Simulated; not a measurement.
Consider the following.

```
CSi
1.0
    3.07351     0.00000     0.00000
    0.00000     5.04525     0.00000
    1.53675     0.00000     2.66174
Si C
2 2
Cartesian
  1.53675   2.52464   0.88725
  3.07351   0.00202   1.77449
  1.53675   0.62864   0.88725
  3.07351   3.15126   1.77449
```

Space group of this cell: P6_3mc, wurtzite. The cell is taken as given.

The numbers are results of r2SCAN (plane waves, PAW), not measurements.

The current runs along the normal of the first two printed vectors; no spin-orbit coupling. Scaled by the factor s: all lengths (ions clamped). Meshes 12×6×12 and 10×6 across the current in all rows.

```
s     mean pressure (GPa)  slowest mid-gap decay constant κ (1/Å)
----  -------------------  --------------------------------------
0.98                 16.0                                       ?
1.00                  0.4                                   0.258
1.02                -11.7                                   0.249
```

Q: Take the slope of the slowest mid-gap decay constant κ against ln s from the two given rows, extrapolate to s = 0.98, and say what the run there gives.

A: Slope = (0.249 − 0.258) / ln 1.02 = -0.454 1/Å. The line gives 0.258 + (-0.454) × ln 0.98 = 0.267 1/Å. The run gives 0.267 1/Å, as the line does.
